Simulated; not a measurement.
The parent structure is Ge in the diamond structure (space group Fd-3m, No. 227; a = 5.762 Å). Axes: x, y, z lie along the cube axes.

Method: PBE, PAW, 420 eV (scalar-relativistic without spin-orbit coupling).

For the base:

The pressure comes out as 0.0 GPa.

One thing is altered: tensor shear ε_xy = +0.86 % (engineering shear γ = 0.0172); the atoms relax in the strained cell.

What happens to the energy relative to the base and pressure?

The energy increases by 1.2 meV/atom; the pressure (mean of the normal stresses, compression positive) remains 0.0 GPa.

Stability against distortions was not tested.
